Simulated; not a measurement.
**RbCl: 3 layers**

Take RbCl in the rock salt structure (space group Fm-3m, No. 225; a = 6.614 Å) as the base. Axes: x, y, z lie along the cube axes.

It is then changed as follows: a free-standing slab of 3 layers (6 atoms, 2 a layer) is cut normal to the z axis, with 15 Å of vacuum and the in-plane cell held at bulk.

Level of theory: r2SCAN (PAW; 500 eV plane waves; no SOC). k-mesh 7×7×1 (Γ-centred); smearing 0.05 eV (Fermi–Dirac), for the changed cell.

The layer's space group (with vacuum) comes out as P4/mmm (No. 123) and the shortest interatomic distance shrinks by 0.0545 bohr (6.249 bohr → 6.195 bohr). The band gap shrinks by 0.06 eV (5.55 eV → 5.49 eV) and the gap character amounts to direct at Γ. The valence-band top at Γ (three highest levels, from the VBM) changes from 0.00, 0.00, 0.00 eV to 0.00, 0.00, -0.02 eV and the excess energy per area of both faces (slab less bulk energy over the cell's area: twice a surface energy) is 0.26 J/m². The thickness between the outermost nuclei is 6.58 Å and the change of the spacing d12 from its bulk value of 3.307 Å comes out as -0.7 %.

Final structure:

```
CELL_PARAMETERS angstrom
      4.67669     0.00000     0.00000
      0.00000     4.67669     0.00000
      0.00000     0.00000    21.61384
ATOMIC_POSITIONS crystal
  Cl 0.25000 0.75000 0.34786
  Rb 0.75000 0.25000 0.34833
  Cl 0.75000 0.25000 0.50000
  Rb 0.25000 0.75000 0.50000
  Cl 0.25000 0.75000 0.65214
  Rb 0.75000 0.25000 0.65167
```

Cost of the whole job for the changed cell (relaxation, final SCF and bands): roughly 80 core-seconds.

Slab and bulk use different k-meshes, which limits the precision of the excess energy. Stability against distortions was not tested. Labels are those of the standard path for the cell's own space group.
